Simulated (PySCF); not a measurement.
PySCF 2.14.0, HF/def2-svp: cluster of 9 water molecules, 27 atoms. The geometry is a generated start, not checked to be a minimum at this level.

```
Quantity                                   Value
-------------------  ---------------------------
task                                      energy
method                                        hf
basis                                   def2-svp
two-electron scheme  exact four-centre integrals
mf.init_guess                    minao (default)
mf.DIIS                          CDIIS (default)
mf.diis_space                        8 (default)
mf.conv_tol                      1e-09 (default)
basis functions                              216
```

It runs on a single node (Arm Neoverse V2, 96 cores on 1 socket, no SMT, 1 L3 cache group).

Wall times, medians of two to five repeats, each run alone on the node (launch to exit). Processes are pinned to neighbouring cores unless said otherwise. The times hold for this build (PyPI wheel: OpenMP (GNU), a bundled serial OpenBLAS 0.3.3 under its C layer, NumPy's threaded OpenBLAS held to generic ARMv8 kernels, libcint, Libxc). Scratch files lie in a memory file system.

All on 32 threads, 1 BLAS thread. The settings tried, from loose to tight:
- mol.max_memory = 500 MB, mf.direct_scf_tol = 1e-09
- mol.max_memory = 500 MB, mf.direct_scf_tol = 1e-11
- mol.max_memory = 4000 MB, mf.direct_scf_tol = 1e-13 (default)
- mol.max_memory = 500 MB, mf.direct_scf_tol = 1e-15

At 500 MB the integrals don't fit in memory and are recomputed at each Fock build, screened by mf.direct_scf_tol. At 4000 MB they are computed once and kept in memory, so that run's time reflects the memory limit and not the threshold.

The tightest serves as the yardstick; it is not itself proven converged.

Question: With mol.max_memory held at 500 MB, how far can mf.direct_scf_tol be loosened while the result keeps within 1.0 meV/atom in energy of the tightest run, and how much time does that save?

Answer: mol.max_memory = 500 MB, mf.direct_scf_tol = 1e-09, the loosest tried: 3.3 s against 6.9 s.

```tsv
setting	wall time	difference in energy
mol.max_memory = 500 MB, mf.direct_scf_tol = 1e-09	3.3 s	under 0.001 meV/atom
mol.max_memory = 500 MB, mf.direct_scf_tol = 1e-11	4.5 s	equal as printed
mol.max_memory = 4000 MB, mf.direct_scf_tol = 1e-13 (default)	1.2 s	equal as printed
mol.max_memory = 500 MB, mf.direct_scf_tol = 1e-15	6.9 s	—
```
